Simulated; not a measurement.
Terminations of the (100) surface of fcc Cu, measured from the surface 'clean 1x1'. Atoms come from or go to: Au: fcc Au, Cu: fcc Cu, Ga: alpha gallium, Mg: hcp Mg, Mo: bcc Mo, N: ½ N2(g), Pd: fcc Pd, Ru: hcp Ru, Sn: beta tin. ΔE is the energy of forming the row's surface from that one (negative: more stable at these reservoirs); the vacuum level's shift is aligned on the shared bottom. No zero-point or thermal terms. These are constructed structures in small cells; real faces may alloy, dewet or reconstruct in larger ones, and not all known structures of the face are among them. Slabs of about 9 Å with all that they carry, Fermi-Dirac smearing of 0.1 eV. Bottom of the slabs: a bare face, its two planes held. Relaxed from the named starts with such symmetry as they have, on meshes of like density; energies extrapolated to zero smearing; no spin-orbit coupling, no U. Spin-polarised runs, if any, are marked in brackets, and their order is one that fits the cell; the others ran without spin. A dash marks a value that is undefined for that row (no clear gap, or no work function of a gapped slab) or was not read reliably on its mesh.

Computed with PBE (plane waves to 420 eV, PAW).

```json
[
 {"surface": "a layer of Mg in place of the second plane", "atoms added per 1x1": "-1 Cu, +1 Mg", "ΔE per 1x1 (eV)": "[?]", "shift of the vacuum level (eV)": "-0.03", "work function (eV)": "4.52"},
 {"surface": "a pseudomorphic layer of Au in the host's stacking", "atoms added per 1x1": "+1 Au", "ΔE per 1x1 (eV)": "-0.08", "shift of the vacuum level (eV)": "0.51", "work function (eV)": "5.03"},
 {"surface": "c(2x2) surface alloy, Au on one Cu site of the top plane", "atoms added per 1x1": "+0.5 Au, -0.5 Cu", "ΔE per 1x1 (eV)": "-0.21", "shift of the vacuum level (eV)": "0.35", "work function (eV)": "4.86"},
 {"surface": "a layer of Mo in place of the third plane", "atoms added per 1x1": "-1 Cu, +1 Mo", "ΔE per 1x1 (eV)": "0.43", "shift of the vacuum level (eV)": "-0.38", "work function (eV)": "4.26"},
 {"surface": "a layer of Ru in place of the third plane", "atoms added per 1x1": "-1 Cu, +1 Ru", "ΔE per 1x1 (eV)": "0.71", "shift of the vacuum level (eV)": "-0.13", "work function (eV)": "4.32"},
 {"surface": "a pseudomorphic layer of Pd in the host's stacking", "atoms added per 1x1": "+1 Pd", "ΔE per 1x1 (eV)": "-0.07", "shift of the vacuum level (eV)": "0.58", "work function (eV)": "5.11"},
 {"surface": "c(2x2) surface alloy, Ga on one Cu site of the top plane", "atoms added per 1x1": "-0.5 Cu, +0.5 Ga", "ΔE per 1x1 (eV)": "[?]", "shift of the vacuum level (eV)": "-0.10", "work function (eV)": "4.45"},
 {"surface": "c(2x2) surface alloy, Sn on one Cu site of the top plane", "atoms added per 1x1": "-0.5 Cu, +0.5 Sn", "ΔE per 1x1 (eV)": "[?]", "shift of the vacuum level (eV)": "-0.34", "work function (eV)": "4.21"},
 {"surface": "c(2x2) layer of N, one a cell, on the site that continues the host's stacking (the fourfold hollow)", "atoms added per 1x1": "+0.5 N", "ΔE per 1x1 (eV)": "0.17", "shift of the vacuum level (eV)": "0.12", "work function (eV)": "4.67"},
 {"surface": "one added row of Cu in 4", "atoms added per 1x1": "+0.25 Cu", "ΔE per 1x1 (eV)": "[?]", "shift of the vacuum level (eV)": "-0.10", "work function (eV)": "4.44"}
]
```

Question: Some entries are withheld; supply them.

Answer: 
- a layer of Mg in place of the second plane, ΔE per 1x1 (eV): 0.26
- c(2x2) surface alloy, Ga on one Cu site of the top plane, ΔE per 1x1 (eV): -0.35
- c(2x2) surface alloy, Sn on one Cu site of the top plane, ΔE per 1x1 (eV): -0.36
- one added row of Cu in 4, ΔE per 1x1 (eV): 0.07
